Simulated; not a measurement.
A computed series for PbI2: thickness series

The parent structure is PbI2 in the CdI2 type structure (space group P-3m1, No. 164; a = 4.5603 Å, c = 7.0557 Å).

Free-standing slabs (3 atom(s) a layer) normal to the stacking axis with 15 Å of vacuum; in-plane cell free to relax. Only the single layer moved: the slabs of 2 and 4 layers started from the bulk geometry and kept it, as their forces and stresses were already small.

The values are results of r2SCAN+rVV10, PAW, 500 eV (no spin-orbit coupling), earlier PAW set, not measurements.

Notes on the quantities. excess energy per area of both faces: slab less bulk energy over the cell's area: twice a surface energy.

```json
[
 {"change": "base", "excess energy per area of both faces": "–", "in-plane lattice parameter a": "4.560 Å", "gap character": "–", "thickness between the outermost nuclei": "–"},
 {"change": "1 layer", "excess energy per area of both faces": "0.18 J/m²", "in-plane lattice parameter a": "4.559 Å", "gap character": "indirect, K–Γ (67 % along) → Γ", "thickness between the outermost nuclei": "3.77 Å"},
 {"change": "2 layers", "excess energy per area of both faces": "0.19 J/m²", "in-plane lattice parameter a": "4.560 Å", "gap character": "___", "thickness between the outermost nuclei": "10.82 Å"},
 {"change": "4 layers", "excess energy per area of both faces": "0.19 J/m²", "in-plane lattice parameter a": "4.560 Å", "gap character": "direct at Γ", "thickness between the outermost nuclei": "24.93 Å"}
]
```

Task: What belongs in the blank?

Result: 
- 2 layers, gap character: indirect, K–Γ (83 % along) → Γ

The excess energy carries the mismatch between the slab's and the bulk's meshes. Spin-orbit coupling, missing from the scalar runs, can matter with I and Pb. Whether these cells are dynamically stable was not tested.
